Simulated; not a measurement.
Nb on the Si site (Nb_Si) in 4H silicon carbide (start: the Si(h) site; 96-site cell, 2×2×2 shifted sampling). Computed with PBE, PAW (plane waves to 420 eV). Total energies of the localised charge states, counted from that of charge +1, and their image corrections (point charge with alignment); the host's valence-band maximum lies at 9.362 eV on the cells' energy zero and its gap is 2.23 eV.

| charge | moment (μB) | E − E(first) (eV) | correction (eV) |
|---|---|---|---|
| +1 | not spin-polarised | 0.000 | 0.376 |
| 0 | 1.0 | 11.374 | 0.000 |

Problem. Derive the transition levels above the valence-band maximum and say which of them are thermodynamic.

Solution. A level is the Fermi energy at which two charges have equal formation energy: ε(q/q′) = [E(q′) + corr(q′) − E(q) − corr(q)] / (q − q′) − E_VBM.
ε(+1/0) = [(11.374 + 0.000) − (0.000 + 0.376)] / 1 − 9.362 = 1.64 eV
Thermodynamic levels at least 0.1 eV inside the gap: (+1/0) at 1.64 eV. They hold to tenths of an eV in this cell. Only the charges listed were compared. At charge +2 the carrier sat in host band states, shallow at most. At charge −1 the carrier sat in host band states, shallow at most. Flagged in the runs: a host whose relaxation on this sampling wasn't shown to rest, a strain field that reaches the edge of the cell.
